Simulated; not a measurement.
The structure below was relaxed with the program, r2SCAN, PAW, cutoff 500 eV, spin-orbit coupling left out, at pressure 30 GPa.

```xyz
2
Lattice="0.0000 2.8051 2.8051 2.8051 0.0000 2.8051 2.8051 2.8051 0.0000" Properties=species:S:1:pos:R:3 pbc="T T T"
Se     1.4025     1.4025     1.4025
Hg     0.0000     0.0000     0.0000
```

Question: Find the space group and the Wyckoff positions.

Answer: Space group F-43m (No. 216); a = b = c = 5.610 Å, α = β = γ = 90.00°

```tsv
atom	site	symmetry	x	y	z
Se	4d	-43m	0.7500	0.7500	0.7500
Hg	4a	-43m	0.0000	0.0000	0.0000
```

Question: Describe the coordination.

Answer: The crystal has 8 atoms in its conventional cell. Lattice parameters: a = b = c = 5.6101 Å, α = β = γ = 90.00°. Se sees 4 Hg at 2.429 Å (tetrahedral). Hg sees 4 Se at 2.429 Å (tetrahedral). (Neighbours: up to the widest gap in distance over summed covalent radii, below 1.35, at either atom; cation-cation and far metal-metal contacts left out.)

A case with no gap was solved on a k-mesh chosen for an insulator, which is coarse for it. With Hg present, leaving out spin-orbit coupling can change the band edges. Load acts through the strain it causes; cell and atoms are relaxed under it. No phonon test of stability was made. Tetrahedral semiconductors of this kind turn to denser phases somewhere between about 1 and 50 GPa; those were not computed, so compressed cells here can lie past the real transition. All final runs are without spin polarisation. The cell was made from HgSe in the zinc blende structure (space group F-43m, No. 216) by this change: pressure 30 GPa.
